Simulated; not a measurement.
The reference is PbI2 in the CdI2 type structure (space group P-3m1, No. 164; a = 4.5593 Å, c = 6.9727 Å).

Calculations: PBE-D3(BJ), without spin-orbit coupling, earlier PAW set.

Before the change:

| Quantity | Value |
|---|---|
| Gap character | direct at A |
| Shortest interatomic distance | 324.0 pm |
| Smallest direct gap | 2.19 eV |

One thing is altered: full substitution Pb → Si; the structure is relaxed again.

Q: How does this affect the gap character?

A: The gap character changes from direct at A to indirect, k = (0, 0.111, -0.400) in the run's primitive reciprocal basis → A.

Q: What happens to the shortest interatomic distance?

A: The shortest interatomic distance shrinks by 31.2 pm (324.0 pm → 292.8 pm).

Q: What happens to the smallest direct gap?

A: The smallest direct gap drops by 0.68 eV to 1.51 eV.

Spin-orbit coupling, missing from the scalar runs, can matter with I and Pb. Whether these cells are dynamically stable was not tested. As relaxed here, SiI2 is a hypothetical phase, not in the database extracts checked. The D3 term's C6 switches between coordination references near this geometry, which can add small steps to energies.
